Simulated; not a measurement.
# Quick settings and what they miss: SrAlSi (P-6m2, 3 atoms in the cell)

Self-consistent single point.

```yaml
crystal:
  lattice:
    - [4.33138, 0.00000, 0.00000]
    - [-2.16569, 3.75108, 0.00000]
    - [0.00000, 0.00000, 4.87127]
  atoms:
    - { symbol: Sr, position: [0.00000, 0.00000, 0.00000] }
    - { symbol: Al, position: [0.66667, 0.33333, 0.50000] }
    - { symbol: Si, position: [0.33333, 0.66667, 0.50000] }
```

Computed with PBEsol, default PAW files made with PBE (plane waves).

Base settings: basis.ecutwfc = 420 eV; kpoints.mp_grid.grid = 9 9 7; hamiltonian.xc = pbesol; hamiltonian.pseudopotentials = {kind: paw} (the program's default PAW files); scf.occupations.method = fermi_dirac; scf.occupations.width = 0.1 eV.

Tight run (finer mesh or higher cutoff; not a proven limit): basis.ecutwfc: 420 eV → 590 eV; kpoints.mp_grid.grid: 9 9 7 → 13 13 10; scf.convergence.dr2_threshold: default (1e-07 eV) → 1e-09 eV. It gave Fermi level (on the code's own zero) 6.70 eV; pressure -3.99 GPa.

Quick runs, as changes from the base:
- A: the base itself
- B: basis.ecutwfc: 420 eV → 210 eV; kpoints.mp_grid.grid: 9 9 7 → 2 2 2; scf.occupations.method: fermi_dirac → gaussian; scf.occupations.width: 0.1 eV → 0.5 eV
- C: basis.ecutwfc: 420 eV → 335 eV; kpoints.mp_grid.grid: 9 9 7 → 2 2 2; scf.convergence.dr2_threshold: default (1e-07 eV) → 0.001 eV

Energies are extrapolated to zero smearing width, which holds to low order in the width alone.

The count of work is k-points × plane waves × bands × iterations; it is no time. 

Pressures in the table are the program's without its Pulay estimate, at a fixed set of plane waves; the tight run's value above holds the estimate.

The starting cell comes from a database of computed structures (which also holds hypothetical and non-ambient phases and stackings), without a prior relaxation at this level. Its lattice was rescaled by a random factor within 2.5 % of one. In the base run, with a pressure of about -4 GPa the cell is away from its equilibrium volume at this level.

```csv
run,energy less tight (meV/atom),pressure less tight (GPa),count of work / tight
A,-0.9,-0.02,0.19
B,491.6,-4.38,0.0060
C,294.5,-0.47,0.010
```

Among the runs at the tight run's level, the energy misses run from 0.9 to 491.6 meV/atom.

Left out of this page: 3 runs of the series unsound by tests on forces, stress, charge or solver warnings.

Keys are those of the program.
